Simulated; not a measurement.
Checking a run of the unnamed code on Si₂W (I4/mmm, 3 atoms in the cell). The aim is a self-consistent single point with DFT, PBE, plane waves, PAW files.

Input as run:

Unnamed-code input:
```yaml
crystal:
  lattice:
    - [-1.620706, 1.620706, 3.933409]
    - [1.620706, -1.620706, 3.933409]
    - [1.620706, 1.620706, -3.933409]
  atoms:
    - { symbol: Si, position_ang: [-0.000000, 0.000000, 2.635305] }
    - { symbol: Si, position_ang: [0.000000, -0.000000, 5.231513] }
    - { symbol: W, position_ang: [0.000000, 0.000000, 0.000000] }
basis:
  ecutwfc: 30.9 Ry
  ecutrho_ratio: 1
kpoints:
  mp_grid: { grid: [10, 10, 10] }
hamiltonian:
  xc: pbe
  pseudopotentials: { paw: { folder: ./paw }, kind: paw }
scf:
  occupations: { method: methfessel_paxton, width: 0.0037 Ry }
output:
  forces: true
  eigenvalues: true
  stress: true
```

Output (repeated stretches shortened):

```
WARN basis.ecutrho_ratio = 1 (ecutrho = 420.4159175005146 eV) is below the records' recommended cutoff
settings of this run that can trade accuracy for cost: basis.ecutrho_ratio < 4. Do not mix this run's numbers with those of runs without the same settings …
WARN dft: RAYON_NUM_THREADS=1 ignored (pool sized by the plan → 1); use --threads N
Pseudopotentials: kind: paw
Pseudopotential: Si, paw, valence charge 4
Pseudopotential: W, paw, valence charge 14
Crystal: 3 atoms, lattice volume = 41.327 Å³
Basis set: ecut = 420.4159175005146 eV, 833 PW (Γ), exchange–correlation on 48×48×48 points (8 copies of the dense FFT grid, shifted against one another)
Bands: 15, of which v1, the nominal top of the filled ones, is band 11 counted from 1 (10 counted from 0)
Symmetry: 16 space group operations
Space group: I4/mmm (ITA 139), of the structure as read, at distance tolerance 3.5e-5 Å
k-points: 102 of 1000
Initial density: superposition of atomic densities (chi_scale 0.1, normalization cell, long waves kept (reshape's long-wave potential 0.00 eV rms))
Initial wavefunctions: pseudopotential atomic-orbital guess
Eigensolver: davidson
Functional: x = pbe(κ = 0.804, μ = 0.2195149727645171), c = pbe(β = 0.06672455060314922)
SCF iter   1: F=—  HF=-11658.974919 eV  |F-HF|=—  |Δ(HF+E_count)|=         —  Δρ=5.03e-2  dr2=1.14e0  ethr=3.10e-3  ⟨swp⟩=6.0  Hψ=9393  notcnv=0
all-band conjugate gradients solve this SCF's bands
preconditioner: auto → Kerker (q_TF=auto, 2.456 Å⁻¹)
SCF iter   2: F=—  HF=-11658.722501 eV  |F-HF|=—  |Δ(HF+E_count)|=   2.52e-1  S|Δr|=    0.00e0  Δρ=2.64e-2  dr2=2.22e-1  ethr=3.10e-3  ⟨swp⟩=2.4  Hψ=3076  notcnv=0  defer=1
   [... lines left out ...]
SCF iter   5: F=—  HF=-11658.657782 eV  |F-HF|=—  |Δ(HF+E_count)|=   1.03e-4  S|Δr|=    0.00e0  Δρ=8.80e-5  dr2=2.20e-6  ethr=3.74e-7  ⟨swp⟩=2.6  Hψ=2760  notcnv=0  defer=4
SCF iter   6: F=—  HF=-11658.657782 eV  |F-HF|=—  |Δ(HF+E_count)|=   3.44e-7  S|Δr|=    0.00e0  Δρ=1.70e-5  dr2=1.14e-7  ethr=4.55e-10  ⟨swp⟩=6.4  Hψ=7115  notcnv=0
SCF iter   7: F=-11658.657782 eV  HF=-11658.657782 eV  |F-HF|=1.94e-9  |Δ(HF+E_count)|=   1.37e-8  S|Δr|=    0.00e0  Δρ=2.90e-6  dr2=4.02e-9  ethr=4.55e-10  ⟨swp⟩=4.0  Hψ=4826  notcnv=0
SCF 1 converged in 7 iterations: F = -11658.657782 eV  dr2 = 4.02e-9
Stability not checked (fill_not_monotonic)
Free energy (F): -11658.657782 eV
Internal energy: -11658.657780 eV  (E = F + TS)
E sigma→0 (E₀):  -11658.657782 eV
Entropy (-TS):   -0.000001 eV (-0.000 meV/atom)
Fermi energy:    16.228889 eV
--- Forces (eV/Å), atoms counted from 1 ---
  atom   1  Si     0.00000000    -0.00000000    -0.01617298
  atom   2  Si     0.00000000    -0.00000000     0.01617298
  atom   3  W      0.00000000     0.00000000    -0.00000000
--- Stress (GPa, compression-positive) ---
   [... lines left out ...]
  P = ⅓ Tr σ = 1.6216 GPa (16.216 kbar)
  The stress holds the Pulay correction, which leaves out the density cutoff's part. Without it, at fixed plane waves, as pw.x and ABINIT print it …
settings of this run that can trade accuracy for cost: basis.ecutrho_ratio < 4. Do not mix this run's numbers with those of runs without the same settings …
```

Problem. Can these results be used? Check the input.

Solution. The run is not sound. The fault is a density cutoff or grid that is too coarse. The charge density holds wave vectors up to twice those of the orbitals (four times the energy cutoff), and augmentation charges need more still. To fix it, restore the density cutoff. The run converged in 7 iterations without an error; against the sound input the free energy drops by 35.4 meV/atom, the pressure goes from -1.43 to 1.62 GPa and the largest force goes from 0.003 to 0.016 eV/Å. The full log also holds (shortened here): “WARN basis.ecutrho_ratio = 1 (ecutrho = 420.4159175005146 eV) is below the records' recommended cutoff”. At a fixed set of plane waves, without the program's Pulay estimate, the pressure is 1.56 GPa against -1.46 GPa.

An input that runs soundly differs in these lines (not the only fix; some lines may just follow from the change or write a value another way):
```diff
-  ecutrho_ratio: 1
```

With that input, the run converged in 6 iterations: free energy E − TS (on the zero of these files) -11658.5517 eV; Fermi level (on the code's own zero) 16.22 eV; pressure -1.43 GPa; largest force (vector length) 0.003 eV/Å (DFT, PBE, plane waves, PAW files).

On the sound input: the starting cell comes from a database of computed structures (which also holds hypothetical and non-ambient phases and stackings), without a prior relaxation at this level. Its lattice was rescaled by a random factor within 2.5 % of one. Spin-orbit coupling is off. Spin polarisation is off. The unnamed code's pressure includes its estimate of the finite-basis (Pulay) stress.
